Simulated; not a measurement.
Density of states of a (110) slab of SnO (cut from a parent of space group no. 129; 16 atoms in the cell).

```
SnO
1.0
    4.88838     0.00000     0.00000
    0.00000     5.39500     0.00000
    0.00000     0.00000    23.43840
Sn O
8 8
Direct
  0.76463   0.37500   0.29866
  0.23537   0.87500   0.29866
  0.76463   0.87500   0.41371
  0.23537   0.37500   0.41371
  0.76463   0.37500   0.52877
  0.23537   0.87500   0.52877
  0.76463   0.87500   0.64382
  0.23537   0.37500   0.64382
  0.00000   0.12500   0.35618
  0.00000   0.62500   0.35618
  0.00000   0.62500   0.47124
  0.00000   0.12500   0.47124
  0.00000   0.12500   0.58629
  0.00000   0.62500   0.58629
  0.00000   0.62500   0.70134
  0.00000   0.12500   0.70134
```

Level of theory: PBE, PAW files (plane waves).

SCF settings: kpoints.mp_grid.grid = 3 3 1; hamiltonian.xc = pbe; hamiltonian.pseudopotentials = {kind: paw} (the program's default PAW files); scf.occupations.method = cold; scf.occupations.width = 0.1 eV; efield.axis = 3; efield.dipole_correction = true. Keys of the DOS step: output.dos.nscf_kmesh.grid = 5 5 1; output.dos.method = {smearing: {sigma: 0.1}} eV.

The starting cell comes from a database of computed structures (which also holds hypothetical and non-ambient phases and stackings), without a prior relaxation at this level. The slab is cut from that crystal, and its faces are unrelaxed. One face ends in a plane of Sn and the other in a plane of O, so the slab is polar, and its density of states near zero isn't that of bulk SnO. Its lattice was rescaled in the plane by a random factor within 2.5 % of one. Spin polarisation is off, though cut faces can carry moments; the slab shows no gap.

Total DOS (both spins), as means of the tabulated values in each energy bin; the zero is the program's Fermi level or highest filled level, and the curve is cut to this window:

```
E (eV)  states/eV/cell
------  --------------
-7.75             4.63
-7.25             6.30
-6.75             3.66
-6.25             5.52
-5.75             9.14
-5.25             6.65
-4.75             7.78
-4.25             6.54
-3.75             10.7
-3.25             10.6
-2.75             6.68
-2.25             8.37
-1.75             6.13
-1.25             8.12
-0.75             8.35
-0.25             7.55
0.25              5.23
0.75              2.62
```

Around zero the curve holds about 7.3 states/eV/cell.

Keys are those of the program.
